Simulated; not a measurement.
Amorphous cells of 8 compositions: the gap between the highest filled and lowest empty level at the zone centre, by PBE and by a single point of r2SCAN on the same geometry (PBE, scalar-relativistic without spin-orbit coupling (plane waves to 420 eV, PAW); r2SCAN at 500 eV). The networks come from melt-quench runs on the CHGNet potential at compositions and starting densities chosen by hand, with anions pushed apart in the CHGNet dynamics, and DFT then relaxed them. The cells are small and were quenched far faster than real films, so single cells scatter. Defect or tail levels can set these gaps. The runs were spin-unpolarised, so moments on defects were not tested. The rows are the first to finish with both values.

| cell | PBE gap x (eV) | r2SCAN gap y (eV) |
|---|---|---|
| A (In40O60, 6.50 g/cm3) | 0.33 | 0.75 |
| B (Si80O40, 2.25 g/cm3) | 0.50 | 0.58 |
| C (Al28O43Ag2, 3.30 g/cm3) | 1.71 | 2.14 |
| D (Al28O43Ba, 3.26 g/cm3) | 3.39 | 3.96 |
| E (Zr30O60, 5.43 g/cm3) | 3.49 | withheld |
| F (Al45O72H9, 3.27 g/cm3) | 3.74 | 4.42 |
| G (Al28O43Ca, 3.11 g/cm3) | 3.76 | 4.39 |
| H (Si36O75H6, 2.24 g/cm3) | 5.38 | 6.07 |

### Question
Fit a straight line through the 7 full rows and predict the withheld value for E (Zr30O60, 5.43 g/cm3).

### Answer
Means: x = 2.687, y = 3.187. Slope = Σ(Δx Δy) / Σ(Δx²) = 23.36 / 21.3 = 1.1; the r.m.s. residual is 0.105. Prediction: 3.187 + 1.1 × (3.49 − 2.687) = 4.07. The run gave 3.93, 0.14 below the line.
